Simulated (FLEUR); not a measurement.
## A self-consistent single point of TaN (Fm-3m, 2 atoms in the cell) with FLEUR

Method of the run: PBE, all-electron FLAPW (FLEUR), scalar-relativistic valence.

Input:

Input of the input generator:

```
TaN
&input film=f /
-0.0000000000 2.2113250000 2.2113250000
2.2113250000 -0.0000000000 2.2113250000
2.2113250000 2.2113250000 -0.0000000000
1.8897261246
1.0 1.0 1.0

2
73 0.5000000000 0.5000000000 0.5000000000
7 0.0000000000 0.0000000000 0.0000000000

&comp jspins=1 /
&kpt div1=9 div2=9 div3=9 /
&end /
```

```xml
<?xml version="1.0" encoding="UTF-8" standalone="no"?>
<fleurInput fleurInputVersion="0.39">
   <comment>
      TaN                                                                                                 
   </comment>
   <calculationSetup>
      <cutoffs Kmax="4.3" Gmax="12.9" GmaxXC="12.9" numbands="0"/>
      <scfLoop itmax="100" minDistance="0.00001" maxIterBroyd="99" imix="Anderson" alpha="0.05" precondParam="0.0" spinf="2.0"/>
      <coreElectrons ctail="T" frcor="F" kcrel="0" coretail_lmax="0"/>
      <xcFunctional name="pbe" relativisticCorrections="F"/>
      <magnetism jspins="1"/>
      <soc l_soc="F" theta="0.0" phi="0.0" spav="F"/>
      <expertModes spex="0" secvar="F"/>
      <geometryOptimization l_f="T" forcealpha="1.0" forcemix="BFGS" epsdisp="0.00001" epsforce="0.00001"/>
      <ldaU l_linMix="F" mixParam="0.05" spinf="1.0"/>
   </calculationSetup>
   <cell>
      <bzIntegration valenceElectrons="32.0" mode="gauss" fermiSmearingEnergy="0.00734986">
         <kPointListSelection listName="default-1"/>
         <!-- k-points included here -->
         <xi:include xmlns:xi="http://www.w3.org/2001/XInclude" href="kpts.xml"> </xi:include>
      </bzIntegration>
      <!-- symmetry operations included here -->
      <xi:include xmlns:xi="http://www.w3.org/2001/XInclude" href="sym.xml"> </xi:include>
      <bulkLattice scale="1.0">
         <bravaisMatrix>
            <row-1>    0.0000000000000000     4.1787986224810947     4.1787986224810947</row-1>
            <row-2>    4.1787986224810947     0.0000000000000000     4.1787986224810947</row-2>
            <row-3>    4.1787986224810947     4.1787986224810947     0.0000000000000000</row-3>
         </bravaisMatrix>
      </bulkLattice>
   </cell>
   <atomSpecies>
      <species name="Tantalum (Ta)" element="Ta" atomicNumber="73">
         <mtSphere radius="2.49" gridPoints="859" logIncrement="0.016"/>
         <atomicCutoffs lmax="10" lnonsphr="8"/>
         <electronConfig flipSpins="F">
            <coreConfig>(1s1/2) (2s1/2) (2p1/2) (2p3/2) (3s1/2) (3p1/2) (3p3/2) (4s1/2) (3d3/2) (3d5/2) (4p1/2) (4p3/2) (4d3/2) (4d5/2)</coreConfig>
            <valenceConfig>(5s1/2) (5p1/2) (5p3/2) (6s1/2) (4f5/2) (4f7/2) (5d3/2) (5d5/2)</valenceConfig>
            <stateOccupation state="(5d3/2)" spinUp="0.6" spinDown="0.6"/>
            <stateOccupation state="(5d5/2)" spinUp="0.9" spinDown="0.9"/>
         </electronConfig>
         <energyParameters s="6" p="6" d="5" f="5"/>
         <lo type="SCLO" l="0" n="5" eDeriv="0"/>
         <lo type="SCLO" l="1" n="5" eDeriv="0"/>
         <lo type="SCLO" l="3" n="4" eDeriv="0"/>
      </species>
      <species name="Nitrogen (N)" element="N" atomicNumber="7">
         <mtSphere radius="1.41" gridPoints="487" logIncrement="0.021"/>
         <atomicCutoffs lmax="6" lnonsphr="4"/>
         <electronConfig flipSpins="F">
            <coreConfig>(1s1/2)</coreConfig>
            <valenceConfig>(2s1/2) (2p1/2) (2p3/2)</valenceConfig>
            <stateOccupation state="(2p1/2)" spinUp="0.5" spinDown="0.5"/>
            <stateOccupation state="(2p3/2)" spinUp="1.0" spinDown="1.0"/>
         </electronConfig>
         <energyParameters s="2" p="2" d="3" f="4"/>
      </species>
   </atomSpecies>
   <atomGroups>
      <atomGroup species="Tantalum (Ta)">
         <relPos label="                   1">1.000/2.000 1.000/2.000 1.000/2.000</relPos>
         <force calculate="T" relaxXYZ="TTT"/>
      </atomGroup>
      <atomGroup species="Nitrogen (N)">
         <relPos label="                   2">.0000000000 .0000000000 .0000000000</relPos>
         <force calculate="T" relaxXYZ="TTT"/>
      </atomGroup>
   </atomGroups>
   <output dos="F" band="F" slice="F">
      <checks vchk="F" cdinf="F"/>
      <bandDOS minEnergy="-.5*Htr" maxEnergy="0.5*Htr" sigma="0.015" storeEVData="T"/>
      <vacuumDOS vacdos="F" integ="F" star="F" nstars="0" locx1="0.0" locy1="0.0" locx2="0.0" locy2="0.0" nstm="0" tworkf="0.0"/>
      <unfoldingBand unfoldBand="F" supercellX="1" supercellY="1" supercellZ="1"/>
      <plotting iplot="0" polar="F">
         <plot TwoD="T" vec1="  1.0  0.0  0.0" vec2="  0.0  1.0  0.0" vec3="  0.0  0.0  1.0" zero="  0.0  0.0  0.0" file="plot"/>
      </plotting>
      <chargeDensitySlicing numkpt="0" minEigenval="0.0" maxEigenval="0.0" nnne="0" pallst="F"/>
      <specialOutput eonly="F"/>
      <magneticCircularDichroism mcd="F" energyLo="-10.0" energyUp="0.0"/>
   </output>
  <!-- We include the file relax.xml here to enable relaxations (see documentation) -->
  <xi:include xmlns:xi="http://www.w3.org/2001/XInclude" href="relax.xml"> <xi:fallback/> </xi:include>
</fleurInput>
```

Output (repeated stretches shortened):

```
      Welcome to FLEUR        (www.flapw.de)
      MaX-Release 8.1          (www.max-centre.eu)

 ========== k-point set info ==========
 Selected k-point list: default-1
 k-point list type: mesh
 9 x 9 x 9
 Number of k points: 35

 ------------Calculation Setup---------------------------
           1           5           7          35
 Number of basis functions:          245
 Iteration:     1   Distance:      26.37803926 me/bohr^3
 Iteration:     2   Distance:      22.40877640 me/bohr^3
 Iteration:     3   Distance:       9.35413432 me/bohr^3
 Iteration:     4   Distance:       7.32726415 me/bohr^3
 Iteration:     5   Distance:       3.55604524 me/bohr^3
 Iteration:     6   Distance:       0.80442952 me/bohr^3
   [... 4 lines left out ...]
 Iteration:    11   Distance:       0.00793874 me/bohr^3
 Iteration:    12   Distance:       0.00189986 me/bohr^3
 Iteration:    13   Distance:       0.00035149 me/bohr^3
 Iteration:    14   Distance:       0.00006901 me/bohr^3
 Iteration:    15   Distance:       0.00000992 me/bohr^3
 Run finished successfully
 Stop message:
   Structural relaxation: Done

[file out, last iteration]
             iter=     16
          p o t e n t i a l   g e n e r a t o r
[...]
          integral of pseudo charge density inside the slab=        0.000000   0.000000
     coulomb potential in the interstitial region:
          density-coulomb potential integrals
          total density-coulomb potenti   -26744.4492370851
          density-effective potential integrals for spin  1
          total density-effective poten   -2.7168935473E+04
          charge density-energy density integrals
          total charge density-energy d   -3.2457680456E+02
 Updated energy parameters for spin:           1
  Atom    1 6s branch from -1.89 to  2.31 htr. ; e_l =  0.3577
  Atom    1 6p branch from -0.59 to  3.25 htr. ; e_l =  0.4898
  Atom    1 5d branch from -7.38 to  1.08 htr. ; e_l =  0.5166
  Atom    1 5f branch from -0.13 to  2.95 htr. ; e_l =  0.7488
  Atom    1 5s branch from-19.06 to -1.89 htr. ; e_l(l -1.9098
  Atom    1 5p branch from-13.93 to -0.59 htr. ; e_l(l -0.7021
  Atom    1 4f branch from -9.99 to -0.13 htr. ; e_l(l -0.1308
  Atom    2 2s branch from-13.28 to  1.76 htr. ; e_l = -0.1077
  Atom    2 2p branch from -9.99 to  1.84 htr. ; e_l =  0.1888
  Atom    2 3d branch from -9.99 to  6.35 htr. ; e_l =  0.4209
  Atom    2 4f branch from -9.99 to 10.73 htr. ; e_l =  0.5809
[...]
 fermi energy and band-weighting factors:
at   0.44444   0.44444   0.44444   k-weight:    0.010974
   25 eigenvalues :
   -1.909903   -0.699215   -0.673287   -0.673287   -0.140194   -0.137866   -0.137866   -0.137234
   -0.137234   -0.136360   -0.136222    0.057644    0.273055    0.371017    0.371017    0.698293
    0.705171    0.705171    0.795070    0.906080    0.906080    1.064039    1.095490    1.095490
    1.405177
   [... 2 blocks of this kind left out ...]

[...]
FERMIE:
          first approx. to ef    (T=0)  :   0.641205 htr   (energy of the highest occ. eigenvalue)
          number of occ. states  (T=0)  :        566
          first approx. to seigv (T=0)  :  -6.279168 htr
          sum of weights of occ. states :  16.024691
   [... lines left out ...]
          total moment                 =     0.00000
 Direct bandgap for spin            1 :    3.8299500098147865E-002  Htr
   [... lines left out ...]
          0.00001112  electrons lost from core.
          total charge for spin  1=   80.000001
          interst. charge =       3.708790
          mt charge=             70.944054    5.347157
          total charge  =   80.000001
          zc=    80.000000     qfix=    1.000000
     t o t a l  e n e r g y
          sum of eigenvalues =             -9570.5898112971
          density-coulomb potential int   -26744.4492370851
          density-effective potential i   -27168.9354731883
          charge density-ex.-corr.energ     -324.5768045571
          el.-nucl. inter. diff. m.t.      19468.6008909227
          Madelung term for atom type:       -46.9582059443
          el.-nucl. inter. diff. m.t.         61.6171280627
          Madelung term for atom type:        -5.3021378243
 ---->    total energy=                   -15680.9341239626 htr
 ---->    (input%tkb*entropy) TS=              0.0000000000 htr
 ---->    free energy=                    -15680.9341239626 htr
      extrapolation for T->0
 ---->    total electron energy=          -15680.9341239626 htr
 ***** TOTAL FORCES ON ATOMS *****
 TOTAL FORCE FOR ATOM TYPE=  1  X=  4.179   Y=  4.179   Z=  4.179
                       FX_TOT= 0.000000 FY_TOT= 0.000000 FZ_TOT= 0.000000
 TOTAL FORCE FOR ATOM TYPE=  2  X=  0.000   Y=  0.000   Z=  0.000
                       FX_TOT= 0.000000 FY_TOT= 0.000000 FZ_TOT= 0.000000
 Structural relaxation: Done
```

The run converged in 15 iterations. FLEUR gives forces in its relaxation mode, with a further iteration, so its stop message speaks of a relaxation.

The starting cell comes from a database of computed structures (which also holds hypothetical and non-ambient phases and stackings), without a prior relaxation at this level. Spin-orbit coupling is off. Spin polarisation is off. Values depend on the basis (sphere radii, cutoffs, local orbitals), which need not be converged. The log's line on a gap gives a spacing of levels on this mesh, which the program prints for metals too. With Gaussian smearing (mode gauss) the program prints TS = 0 whatever the entropy, so the line "free energy" holds the internal energy.
